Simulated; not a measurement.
## TeO2 (space group P4_12_12, No. 92, within 0.01 Å; relaxed from a P2_12_12_1 start)

```
TeO2
1.0
    4.84383     0.00000     0.00000
    0.00000     4.84710     0.00000
    0.00000     0.00000     7.70641
Te O
4 8
Direct
  0.71977   0.46974   0.62497
  0.78023   0.53026   0.12497
  0.28023   0.96974   0.87503
  0.21977   0.03026   0.37503
  0.11089   0.26203   0.19145
  0.38911   0.73797   0.69145
  0.88911   0.76203   0.30855
  0.61089   0.23797   0.80855
  0.98743   0.13874   0.55848
  0.51257   0.86126   0.05848
  0.01257   0.63874   0.94152
  0.48743   0.36126   0.44152
```

All numbers come from r2SCAN, PAW, 500 eV (without spin-orbit coupling), earlier PAW set. k-mesh 6×6×4 (Γ-centred); smearing 0.05 eV (Fermi–Dirac).

| Property | Result |
|---|---|
| Volume per atom | 15.08 Å³ |
| Density | 5.86 g/cm³ |
| Band gap | 3.52 eV, indirect, k = (1/3, 0, 0) in the run's primitive reciprocal basis → k = (0.167, 0.167, 0) in the run's primitive reciprocal basis |
| Total energy | -2710.021 eV/atom (σ→0; compares only within this code and set-up) |

Spin-orbit coupling, missing from the scalar runs, can matter with Te. Stability against distortions was not tested.
